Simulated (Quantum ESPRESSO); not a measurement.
Troubleshooting Quantum ESPRESSO: a failed run on CdI2 (P-3m1, 12 atoms in the cell). The aim is a self-consistent single point with DFT, revPBE, plane waves, GBRV 1.5 ultrasoft (PBE) pseudopotentials.

Cell that was meant: a = 4.2219 Å, b = 4.2219 Å, c = 28.6704 Å, α = 90.00°, β = 90.00°, γ = 120.00°.

Part of the input:

```fortran
&control
   calculation = 'scf'
   outdir = './tmp'
   pseudo_dir = './pp'
   tprnfor = .true.
   tstress = .true.
/
```

Output, abridged:

```
 %%%%%%%%%%%%%%%%%%%%%%%%%%%%%%%%%%%%%%%%%%%%%%%%%%%%%%%%%%%%%%%%%%%%%%%%%%%%%%
     Error in routine readpp (1):
     file ./pp/cd_pbe_v1.uspp.F.UPF not found
 %%%%%%%%%%%%%%%%%%%%%%%%%%%%%%%%%%%%%%%%%%%%%%%%%%%%%%%%%%%%%%%%%%%%%%%%%%%%%%

     stopping ...
```

**Question.** From the messages shown, name the fault and mend the input.

**Answer.** The fault is a wrong folder for the potentials. The files are not in the folder that the input names. To fix it, correct the folder. The program stopped before any SCF iteration.

The sound input it was made from differs as follows (other fixes are possible):
```diff
-   pseudo_dir = './pp'
+   pseudo_dir = './'
```

With that input, the run converged in 12 iterations: free energy E − TS -13405.5832 eV; top of the valence band (on the code's own zero) 3.82 eV; gap on the k-point mesh 2.52 eV; pressure 3.50 GPa; largest force (vector length) 0.458 eV/Å (DFT, revPBE, plane waves, GBRV 1.5 ultrasoft (PBE) pseudopotentials).

On the sound input: the starting cell comes from a database of computed structures (which also holds hypothetical and non-ambient phases and stackings), without a prior relaxation at this level. Its lattice was rescaled by a random factor within 2.5 % of one. Spin-orbit coupling is off. With a pressure of about 4 GPa the cell is away from its equilibrium volume at this level.
